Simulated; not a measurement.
Starting geometry of a relaxation of a model of amorphous Ti$_{16}$Si$_{32}$, as a machine-learned potential (CHGNet) left it. It is a model cell: composition and starting density were chosen by hand, and all elements were melted together.

```xyz
48
Lattice="8.9443 0.0000 0.0000 0.0000 8.9443 0.0000 0.0000 0.0000 8.9443" Properties=species:S:1:pos:R:3 pbc="T T T"
Ti     0.1363     6.3183     8.0865
Ti     7.7479     1.7224     6.2244
Ti     3.5314     5.9461     8.6899
Ti     6.2443     4.5530     7.3124
Ti     2.5759     2.6229     4.2281
Ti     4.3150     8.5957     8.0735
Ti     1.2450     0.6849     7.6908
Ti     4.8868     1.9749     6.0528
Ti     7.9524     4.4972     1.2496
Ti     1.8422     3.7714     8.8783
Ti     7.6444     7.8282     4.0632
Ti     2.2615     1.0924     1.5522
Ti     3.4396     5.3141     2.7455
Ti     8.4691     1.7825     3.1080
Ti     2.0269     5.2304     5.7534
Ti     6.1988     0.0157     1.6451
Si     6.3291     2.5526     1.6001
Si     6.3342     6.7737     8.7427
Si     8.3405     8.1000     6.4642
Si     4.5975     6.4092     6.3799
Si     6.7015     3.5176     4.7772
Si     8.0581     7.0728     1.6239
Si     1.8938     7.8701     0.3832
Si     3.5792     1.9542     8.4557
Si     5.3917     4.7322     0.9692
Si     4.4214     4.3179     4.8559
Si     1.3524     2.8467     6.4588
Si     0.9409     8.3051     2.8865
Si     6.2769     1.0974     4.0527
Si     8.1958     5.7533     5.6847
Si     0.1916     3.7798     4.5721
Si     0.7473     0.6341     5.0006
Si     0.0003     2.0260     0.6479
Si     5.9408     8.5165     6.0256
Si     5.0998     7.3952     3.7015
Si     3.9762     7.7943     1.5806
Si     2.3110     7.3904     6.9050
Si     8.5055     3.6803     7.8301
Si     1.2460     3.5366     2.3527
Si     3.8683     3.0110     1.7768
Si     3.0276     0.3715     5.6601
Si     2.7083     7.2785     4.3294
Si     6.3381     5.3910     3.1795
Si     4.0705     0.8030     3.2852
Si     1.2791     5.8188     1.4581
Si     6.0773     1.6083     8.3151
Si     7.9437     8.8308     8.6983
Si     3.7291     3.9456     7.1664
```

The numbers are results of PBE, scalar-relativistic without spin-orbit coupling (plane waves to 420 eV, PAW), not measurements. Sampling: one k-point at (1/4, 1/4, 1/4); Fermi-Dirac width 0.1 eV; no spin polarisation. One k-point is coarse where levels lie close to the Fermi energy, as here: forces can move by some tenths of an eV/Å on a denser mesh. The cell may change its volume, not its shape.

Cut-offs for bonds: Ti-Ti 3.88 Å, Ti-Si 3.22 Å, Si-Si 2.74 Å.

Problem. What does the relaxation do?

Solution. The energy falls by 45 meV/atom in 35 steps, and the largest force component goes from 0.96 to 0.025 eV/Å. The run converged. The volume changes by +2.8 %, to 735.5 Å³ (the energy change holds a step of up to some meV/atom where a fresh plane-wave basis is taken at the new cell). Stress components of up to 2.0 GPa stay. Mean coordination at one set of cut-offs (metal atoms count anions alone where O, N, F or Cl are present): Ti 13.56 to 13.44, Si 8.03 to 7.66.

Problem. How do the atoms move (Å, apart from the cell's own change and a common shift)?

Solution. 
```tsv
atom	dx	dy	dz
Si31	0.48	1.46	-0.95
Ti14	0.41	0.53	0.60
Si24	-0.34	-0.23	-0.47
Si47	-0.28	0.42	0.09
Si17	0.46	-0.10	0.15
Si27	-0.43	-0.12	-0.19
Si21	0.38	0.11	0.26
Si39	0.43	-0.13	-0.10
Si22	-0.31	0.21	-0.24
Si33	0.15	-0.09	0.38
Ti16	-0.38	0.10	-0.14
Ti9	0.23	0.02	0.33
Si29	0.33	0.00	-0.23
Si34	-0.16	-0.14	-0.31
Si26	0.38	0.00	0.00
Ti2	-0.25	-0.25	0.12
Ti5	0.22	0.26	0.15
Si46	-0.30	0.20	0.05
Si38	-0.14	-0.24	0.22
Si45	0.27	-0.18	-0.14
Si19	-0.25	-0.21	0.11
Ti7	-0.30	-0.11	0.08
Si28	-0.02	0.32	0.03
Si36	-0.13	-0.24	-0.16
Si32	-0.13	-0.18	0.22
Ti12	0.30	-0.05	-0.05
Ti4	-0.10	-0.25	0.13
Si44	0.13	0.12	0.24
Si18	-0.15	0.00	-0.23
Ti10	-0.07	-0.21	-0.15
Si48	-0.09	-0.18	-0.17
Ti11	0.12	-0.19	-0.12
Ti1	-0.11	-0.16	0.16
Si37	-0.21	-0.08	0.10
Si42	-0.23	0.07	0.05
Ti3	-0.04	-0.17	-0.16
Ti13	0.11	0.08	0.19
Si35	-0.03	0.13	-0.18
Ti8	0.06	-0.06	-0.20
Ti6	-0.01	-0.12	-0.18
Si20	0.10	-0.19	-0.01
Si23	-0.19	-0.01	0.08
Si41	-0.13	0.01	0.16
Si25	0.12	-0.01	0.15
Si30	0.05	-0.14	0.13
Si40	0.17	-0.02	0.06
Ti15	-0.12	-0.08	0.06
Si43	-0.01	0.08	0.10
```
